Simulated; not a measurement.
W, response to strain

Base system: W in the bcc (W type) structure (space group Im-3m, No. 229; a = 3.154 Å; relaxed with 0.1 eV smearing).

Strains are applied to the cell and any free atomic positions relax.

All numbers come from PBEsol, no spin-orbit coupling.

Candidates:
(a) isotropic strain +0.50 %
(b) isotropic strain −1.00 %
(c) isotropic strain −3.00 %

Notes on the quantities. energy relative to the base: free energy F.

Problem. Order them by energy relative to the base, lowest first.

Solution. (a) isotropic strain +0.50 % (+3.5 meV/atom), (b) isotropic strain −1.00 % (+15 meV/atom), (c) isotropic strain −3.00 % (+141 meV/atom)

Whether these cells are dynamically stable was not tested. The final runs are not spin-polarised.
